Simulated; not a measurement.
A structure of ZnS 3C slid on a shuffle plane off equilibrium:

```yaml
crystal:
  lattice:
    - [3.84920, 0.00000, 0.00000]
    - [-1.92460, 3.33351, 0.00000]
    - [0.00000, 3.88909, 18.85718]
  atoms:
    - { symbol: Zn, position: [0.00000, 0.00000, 0.00000] }
    - { symbol: S, position: [0.92708, 0.85417, 0.12500] }
    - { symbol: Zn, position: [0.23611, 0.47222, 0.16667] }
    - { symbol: S, position: [0.16319, 0.32639, 0.29167] }
    - { symbol: Zn, position: [0.47222, 0.94445, 0.33333] }
    - { symbol: S, position: [0.39931, 0.79861, 0.45833] }
    - { symbol: Zn, position: [0.70833, 0.41667, 0.50000] }
    - { symbol: S, position: [0.63542, 0.27083, 0.62500] }
    - { symbol: Zn, position: [0.94444, 0.88889, 0.66667] }
    - { symbol: S, position: [0.87153, 0.74306, 0.79167] }
    - { symbol: Zn, position: [0.18056, 0.36111, 0.83333] }
    - { symbol: S, position: [0.69097, 0.38194, 0.95833] }
```

These are PBE (plane waves to 420 eV, PAW) values and carry that method's errors. Scalar-relativistic, without spin–orbit coupling. Its k-point mesh 9×9×2, Fermi–Dirac width 0.01 eV.

What forces act on the atoms (eV/Å, in the order given)?


```json
[
 {"atom": "Zn1", "Fx": "0.000", "Fy": "-0.087", "Fz": "0.190"},
 {"atom": "S2", "Fx": "0.000", "Fy": "-0.005", "Fz": "0.142"},
 {"atom": "Zn3", "Fx": "0.000", "Fy": "0.003", "Fz": "-0.128"},
 {"atom": "S4", "Fx": "0.000", "Fy": "-0.001", "Fz": "0.116"},
 {"atom": "Zn5", "Fx": "0.000", "Fy": "0.000", "Fz": "-0.114"},
 {"atom": "S6", "Fx": "0.000", "Fy": "0.001", "Fz": "0.115"},
 {"atom": "Zn7", "Fx": "0.000", "Fy": "0.002", "Fz": "-0.117"},
 {"atom": "S8", "Fx": "0.000", "Fy": "0.014", "Fz": "0.087"},
 {"atom": "Zn9", "Fx": "0.000", "Fy": "0.045", "Fz": "-0.131"},
 {"atom": "S10", "Fx": "0.000", "Fy": "0.224", "Fz": "-0.190"},
 {"atom": "Zn11", "Fx": "0.000", "Fy": "0.065", "Fz": "0.048"},
 {"atom": "S12", "Fx": "0.000", "Fy": "-0.261", "Fz": "-0.016"}
]
```
